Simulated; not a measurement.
Structures of equal composition on the (113) surface of silicon: 1 pair of surface atoms bonded, H on 3 of 4 dangling bonds, none on a paired Si at depth 0.0 Å; 1 pair of surface atoms bonded, H on 3 of 4 dangling bonds, none on a one-bond Si at depth 0.4 Å. The slabs share one bottom face, and each structure is named by its start. These are constructed structures in small cells; real faces may alloy, dewet or reconstruct in larger ones, and not all known structures of the face are among them. Each slab was run in a 2x1 cell, to which the pair and bond counts and the moments refer. Slabs of about 17 Å, Fermi-Dirac smearing of 0.025 eV. Bottom of the slabs: built like the top, H on every dangling bond, free. Relaxed from the named starts with such symmetry as they have, on meshes of like density; energies extrapolated to zero smearing; spin only where a row says so; no spin-orbit coupling, no U. Brackets mark spin-polarised runs, whose order is one that fits the cell. Where a second, spin-polarised start was run, the lower counts.

The numbers are results of PBE (plane waves to 420 eV, PAW), not measurements.

Put the candidates in order of energy per 1x1 cell, lowest first, for PBE.

1 pair of surface atoms bonded, H on 3 of 4 dangling bonds, none on a one-bond Si at depth 0.4 Å (0.000 eV [spin, 1.0 μB a cell], gap 0.59 eV on the mesh), 1 pair of surface atoms bonded, H on 3 of 4 dangling bonds, none on a paired Si at depth 0.0 Å (0.017 eV [spin, 1.0 μB a cell], gap 0.27 eV on the mesh)
